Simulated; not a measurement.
Defect migration in cubic BaSnO3: interstitial O, charge state -2. The step: one O atom jumps by itself (a rearrangement that moves the defect's centre by under 1 Å); the atom moves 0.52 Å along (0.00, -0.13, 0.00) of the unit cell; the moving atom starts with neighbours O at 2.66, O at 2.69; Sn at 2.08 Å and ends with O at 2.66, O at 2.69; Sn at 2.08 Å. DFT values are from the program (plane-wave PAW, 420 eV unless said) in a cell of 60 host sites, spin-restricted, static, with no finite-size correction. The charge state is imposed; whether it is stable for some Fermi level was not computed. Sites that were not tried may lie lower. The start lies 0.19 eV above the lowest site run (PBE). For the PBE band: the saddle point's order was not checked, and it lies on a symmetry element of the cell, where a band can be held.

```
Level                                                                    Forward barrier (eV)  Cost of the band or of the saddle's single point
-----------------------------------------------------------------------  --------------------  ------------------------------------------------
CHGNet universal potential (has no charge state), its own band                           0.00                                                 -
PBE, one k-point at (0.250, 0.250, 0.250), band relaxed                                  0.07                    around 24 core-minutes (rough)
PBE, a 2×2×2 k-point mesh shifted by half a step, same geometries                        0.07                   around 110 core-seconds (rough)
r2SCAN at 500 eV, one k-point at (0.250, 0.250, 0.250), same geometries                   ___            about 60 core-seconds (a rough figure)
```

### Question
Some entries are withheld; supply them.

### Answer

- r2SCAN at 500 eV, one k-point at (0.250, 0.250, 0.250), same geometries, Forward barrier (eV): 0.11

The program is an electronic-structure code.
